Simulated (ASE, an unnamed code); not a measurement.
NiSi2 (fluorite type), cell Si64Ni32, begun in the crystal structure [in the CHGNet run: it stayed crystalline; mean temperature 301 K (target 300 K); density 4.73 g/cm³], 300 K. 6 frames were taken from MD with the machine-learned potential CHGNet 0.3.0 in ASE and computed both with PBE run with the unnamed code and with the machine-learned potential CHGNet 0.3.0.

- plane-wave cutoff = 420 eV
- k-points = one point, (1/4, 1/4, 1/4)
- Fermi-Dirac width = 0.086 eV
- spin = not polarised; no spin-orbit coupling

The cell was prepared with CHGNet: settle: 800 steps of 2.0 fs, 300 K, Langevin with a Berendsen-type barostat every 10 steps; hold: 300 steps, 300 K, NVT (Langevin) at the mean cell. The single k-point off the zone centre breaks the cell's symmetry and adds a spurious shear stress. A crystal that survives a few picoseconds in a small periodic cell needn't be the stable phase at this temperature. Local magnetic moments are left out. On the run's last frame a denser k-mesh moved the forces by 0.044 eV/Å rms, the static pressure by -0.17 GPa and the free energy by -5 meV/atom, which is about how far such values are converged.

Question: How well does the machine-learned potential reproduce the DFT forces, energies and pressure here?

Answer: 
```
Item                                                     Result
--------------------------------------  -----------------------
rms force component in DFT                            0.76 eV/Å
rms force difference, CHGNet less DFT                0.457 eV/Å
relative force difference                                  60 %
slope of CHGNet against DFT forces                         0.42
rms difference of relative energies                4.6 meV/atom
spread of DFT energies over the frames             7.0 meV/atom
static pressure, CHGNet less DFT                      -4.14 GPa
force difference by element             Ni 0.436, Si 0.467 eV/Å
```
Forces are off by 60 % of their rms size. The potential was trained on another code's PBE and PBE+U relaxation paths of database crystals (MPtrj), so part of the difference is that of settings: a denser k-mesh moves the DFT forces of one frame by 0.044 eV/Å rms and its pressure by -0.17 GPa.
